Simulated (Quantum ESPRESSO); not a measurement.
## Worked example: self-consistent single point of TiSi2 (Fddd, 6 atoms in the cell) in Quantum ESPRESSO

Level of theory: PBE, SSSP 1.1.2 efficiency (PBE) pseudopotentials (plane waves; Quantum ESPRESSO).

This input was run:

```fortran
&control
    calculation = 'scf'
    prefix = 'pwscf'
    outdir = './work'
    pseudo_dir = './'
    tprnfor = .true.
    tstress = .true.
/
&system
    ibrav = 10
    celldm(1) = 9.0933545528
    celldm(2) = 1.723162695896
    celldm(3) = 1.784005639240
    nat = 6
    ntyp = 2
    ecutwfc = 50
    ecutrho = 400
    occupations = 'smearing'
    smearing = 'gauss'
    degauss = 0.019992
/
&electrons
    conv_thr = 1.0d-10
    mixing_beta = 0.7
/
ATOMIC_SPECIES
Ti    47.8670  ti_pbe_v1.4.uspp.F.UPF
Si    28.0850  Si.pbe-n-rrkjus_psl.1.0.0.UPF
ATOMIC_POSITIONS angstrom
Ti   -2.4059980000    4.1459260000   -4.2923140000
Ti   -3.6089970000    6.2188890000   -6.4384710000
Si   -2.4059980000    6.9438456204   -4.2923140000
Si   -2.4059980000    1.3480063796   -4.2923140000
Si   -1.2029990000    3.4209693796   -2.1461570000
Si   -1.2029990000    0.7249566204   -2.1461570000
K_POINTS automatic
7 7 7  0 0 0
```

The program printed (abridged):

```
     G-vector sticks info
     --------------------
     sticks:   dense  smooth     PW     G-vecs:    dense   smooth      PW
     Sum        2587    1295    399                77999    27587    4673

     bravais-lattice index     =           10
     lattice parameter (alat)  =       9.0934  a.u.
     unit-cell volume          =     577.8763 (a.u.)^3
     number of atoms/cell      =            6
     number of atomic types    =            2
     number of electrons       =        40.00
     number of Kohn-Sham states=           24
     kinetic-energy cutoff     =      50.0000  Ry
     charge density cutoff     =     400.0000  Ry
     scf convergence threshold =      1.0E-10
     mixing beta               =       0.7000
     number of iterations used =            8  plain     mixing
     Exchange-correlation= PBE
                           (   1   4   3   4   0   0   0)

     crystal axes: (cart. coord. in units of alat)
               a(1) = (   0.500000   0.000000   0.892003 )
               a(2) = (   0.500000   0.861581   0.000000 )
               a(3) = (   0.000000   0.861581   0.892003 )

     reciprocal axes: (cart. coord. in units 2 pi/alat)
               b(1) = (  1.000000 -0.580328  0.560536 )
               b(2) = (  1.000000  0.580328 -0.560536 )
               b(3) = ( -1.000000  0.580328  0.560536 )

     ./ti_pbe_v1.4.uspp.F.UPF
     Pseudo is Ultrasoft + core correction, Zval = 12.0
     Using radial grid of  851 points,  6 beta functions with:
     Q(r) pseudized with  6 coefficients,  rinner =    1.000   1.000   1.000
                                                       1.000   1.000

     ./Si.pbe-n-rrkjus_psl.1.0.0.UPF
     Pseudo is Ultrasoft + core correction, Zval =  4.0
     Using radial grid of 1141 points,  6 beta functions with:
     Q(r) pseudized with 0 coefficients

     atomic species   valence    mass     pseudopotential
     Ti               12.00    47.86700     Ti( 1.00)
     Si                4.00    28.08500     Si( 1.00)

      8 Sym. Ops., with inversion, found ( 4 have fractional translation)

   Cartesian axes

     site n.     atom                  positions (alat units)
         1        Ti     tau(   1) = (  -0.5000000   0.8615813  -0.8920028  )
         2        Ti     tau(   2) = (  -0.7500000   1.2923720  -1.3380042  )
         3        Si     tau(   3) = (  -0.5000000   1.4430281  -0.8920028  )
         4        Si     tau(   4) = (  -0.5000000   0.2801346  -0.8920028  )
         5        Si     tau(   5) = (  -0.2500000   0.7109252  -0.4460014  )
         6        Si     tau(   6) = (  -0.2500000   0.1506561  -0.4460014  )

     number of k points=    64  Gaussian smearing, width (Ry)=  0.0200
                       cart. coord. in units 2pi/alat
        k(    1) = (   0.0000000   0.0000000   0.0000000), wk =   0.0058309
        k(    2) = (  -0.1428571   0.0829040   0.0800766), wk =   0.0466472
        k(    3) = (  -0.2857143   0.1658081   0.1601532), wk =   0.0466472
   [... 61 lines left out ...]

     Dense  grid:    77999 G-vectors     FFT dimensions: (  60,  60,  72)

     Smooth grid:    27587 G-vectors     FFT dimensions: (  48,  48,  60)

     Initial potential from superposition of free atoms

     starting charge      37.9977, renormalised to      40.0000

     negative rho (up, down):  2.014E-03 0.000E+00

     Self-consistent Calculation

     iteration #  1     ecut=    50.00 Ry     beta= 0.70
     Davidson diagonalization with overlap
     ethr =  1.00E-02,  avg # of iterations =  3.0

     Threshold (ethr) on eigenvalues was too large:
     Diagonalizing with lowered threshold

     Davidson diagonalization with overlap
     ethr =  5.84E-04,  avg # of iterations =  3.3

     negative rho (up, down):  1.862E-03 0.000E+00

     total energy              =    -284.33157680 Ry
     estimated scf accuracy    <       0.27762907 Ry

     iteration #  2     ecut=    50.00 Ry     beta= 0.70
     Davidson diagonalization with overlap
     ethr =  6.94E-04,  avg # of iterations =  6.1

     negative rho (up, down):  1.132E-03 0.000E+00

     total energy              =    -284.24894907 Ry
     estimated scf accuracy    <       0.75415702 Ry

     iteration #  3     ecut=    50.00 Ry     beta= 0.70
     Davidson diagonalization with overlap
     ethr =  6.94E-04,  avg # of iterations =  4.2

     negative rho (up, down):  1.005E-03 0.000E+00

     total energy              =    -284.42072309 Ry
     estimated scf accuracy    <       0.08550211 Ry

   [... 9 blocks of this kind left out ...]

     iteration # 13     ecut=    50.00 Ry     beta= 0.70
     Davidson diagonalization with overlap
     ethr =  9.90E-13,  avg # of iterations =  4.8

     negative rho (up, down):  9.234E-04 0.000E+00

     total energy              =    -284.42967374 Ry
     estimated scf accuracy    <          1.3E-09 Ry

     iteration # 14     ecut=    50.00 Ry     beta= 0.70
     Davidson diagonalization with overlap
     ethr =  9.90E-13,  avg # of iterations =  4.1

     negative rho (up, down):  9.234E-04 0.000E+00

     End of self-consistent calculation

          k = 0.0000 0.0000 0.0000 (  3453 PWs)   bands (ev):

   -43.9776 -43.9516 -20.3463 -20.3448 -20.2614 -20.2475 -20.2415 -20.2276
    -0.1422   5.6672   6.5710   7.0108   7.3732   8.5825   8.6269   9.8389
    10.0949  10.2675  10.5599  10.9918  11.4268  14.3596  15.3892  15.7036

          k =-0.1429 0.0829 0.0801 (  3461 PWs)   bands (ev):

   -43.9766 -43.9526 -20.3476 -20.3419 -20.2674 -20.2476 -20.2396 -20.2276
     0.0681   5.3979   5.7863   6.8625   7.7163   8.5183   9.0343   9.6063
    10.1951  10.2907  11.0703  11.1707  11.4099  14.1586  15.2005  15.2735

   [... 62 blocks of this kind left out ...]

     the Fermi energy is    12.3452 ev

!    total energy              =    -284.42967374 Ry
     estimated scf accuracy    <          6.3E-11 Ry
     smearing contrib. (-TS)   =      -0.00662363 Ry
     internal energy E=F+TS    =    -284.42305010 Ry

     The total energy is F=E-TS. E is the sum of the following terms:
     one-electron contribution =     -92.91919877 Ry
     hartree contribution      =      64.76328512 Ry
     xc contribution           =     -61.18732343 Ry
     ewald contribution        =    -195.07981302 Ry

     convergence has been achieved in  14 iterations

     negative rho (up, down):  9.234E-04 0.000E+00

     Forces acting on atoms (cartesian axes, Ry/au):

     atom    1 type  1   force =     0.00000000    0.00000000    0.00000000
     atom    2 type  1   force =     0.00000000    0.00000000   -0.00000000
     atom    3 type  2   force =     0.00000000   -0.00012020    0.00000000
     atom    4 type  2   force =     0.00000000    0.00012020    0.00000000
     atom    5 type  2   force =     0.00000000    0.00012020    0.00000000
     atom    6 type  2   force =     0.00000000   -0.00012020    0.00000000

     Total force =     0.000240     Total SCF correction =     0.000002

     negative rho (up, down):  9.234E-04 0.000E+00
          total   stress  (Ry/bohr**3)                   (kbar)     P=       -8.40
  -0.00004961   0.00000000  -0.00000000           -7.30        0.00       -0.00
   0.00000000  -0.00009268  -0.00000000            0.00      -13.63       -0.00
  -0.00000000   0.00000000  -0.00002904           -0.00        0.00       -4.27

   JOB DONE.
```

The run converged in 14 iterations.

The starting cell comes from a database of computed structures (which also holds hypothetical and non-ambient phases and stackings), without a prior relaxation at this level. Its lattice was rescaled by a random factor within 2.5 % of one. Spin polarisation is off.

Cost on one core of a shared machine: roughly 5 min.
